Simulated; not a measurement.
Results of LDA (PAW) for MgO2H2 (P-3m1, No. 164).

Numerical settings: plane-wave cutoff 520 eV, 12×12×8 k mesh (along the axes of the cell as run), Fermi–Dirac smearing 0.01 eV, scalar-relativistic PAW data made under PBE.

Equation-of-state points:

```csv
V (Å³/atom),E − E_lowest (meV/atom)
7.093,2.83
7.241,0.67
7.388,0.00
7.536,0.60
7.684,2.29
```

Q: Estimate the bulk modulus and its pressure derivative from these points.

A: V0 = 7.388 Å³/atom, B0 = 68.8 GPa, B′ = 6.9 (fit to the energies at full precision).

Shape and atoms are relaxed at each volume.

Note: the volume lies 9 % below that of the published cell; the bulk modulus comes from volumes at which shape and atoms were relaxed.

Computed values are for the static lattice.

The program is an electronic-structure code.
